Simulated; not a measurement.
Hops of point defects in hcp Ru, each between lowest sites run for its defect: PBE bands (plane waves to 420 eV, PAW, climbing-image NEB) beside r2SCAN single points (500 eV) at the PBE geometries. Static nuclei, no finite-size correction. The rows are a random draw from the bands that converged and passed our checks of state and shape. Saddle orders were checked for a part of the study's bands only and are not shown. Vacancies start on their lattice site; split forms were not set up.

| Row | Defect | Route | Hop (Å) | Cell and PBE mesh | r2SCAN k-points | PBE barrier x (eV) | r2SCAN barrier y (eV) |
|---|---|---|---|---|---|---|---|
| 1 | Si-vacancy pair (Si on Ru, Ru vacant), charge 0 | Si changes places with the vacancy (Si-vacancy distance between ideal sites 2.66 Å throughout) | 2.57 | 36 sites, 2×2×2 shifted along c | same mesh | 0.49 | 0.46 |
| 2 | Rh-vacancy pair (Rh on Ru, Ru vacant), charge 0 | Rh changes places with the vacancy (Rh-vacancy distance between ideal sites 2.66 Å throughout) | 2.59 | 36 sites, 2×2×2 shifted along c | same mesh | 2.12 | 2.12 |
| 3 | interstitial Si, charge 0 | Si moves farthest | 2.14 | 36 sites, 2×2×2 shifted along c | same mesh | 1.36 | 1.32 |
| 4 | Al-vacancy pair (Al on Ru, Ru vacant), charge 0 | Al changes places with the vacancy (Al-vacancy distance between ideal sites 2.66 Å throughout) | 2.51 | 36 sites, 2×2×2 shifted along c | same mesh | 0.76 | 0.75 |
| 5 | Sn-vacancy pair (Sn on Ru, Ru vacant), charge 0 | Sn changes places with the vacancy (Sn-vacancy distance between ideal sites 2.66 Å throughout) | 2.29 | 36 sites, 2×2×2 shifted along c | same mesh | 0.72 | 0.73 |
| 6 | Pd-vacancy pair (Pd on Ru, Ru vacant), charge 0 | Pd changes places with the vacancy (Pd-vacancy distance between ideal sites 2.66 Å throughout) | 2.51 | 36 sites, 2×2×2 shifted along c | same mesh | 1.72 | 1.69 |
| 7 | Cu-vacancy pair (Cu on Ru, Ru vacant), charge 0 | Cu changes places with the vacancy (Cu-vacancy distance between ideal sites 2.66 Å throughout) | 2.59 | 36 sites, 3×3×3 shifted along c | same mesh | 1.19 | ? |

### Question
Fit a straight line y = a x + b to rows 1 to 6, predict row 7, and compare with the computed value.

### Answer
Means: x̄ = 1.195, ȳ = 1.178 eV. Sums: Sxx = 2.070, Sxy = 2.069 eV². So a = Sxy/Sxx = 1.000 and b = ȳ − a x̄ = -0.017 eV, with a scatter of 0.02 eV about the line. Row 7: 1.000 × 1.19 − 0.017 ≈ 1.17 eV. The computed r2SCAN value is 1.15 eV, -0.02 eV from the line, about the size of the scatter. The line only summarises these rows of one host.
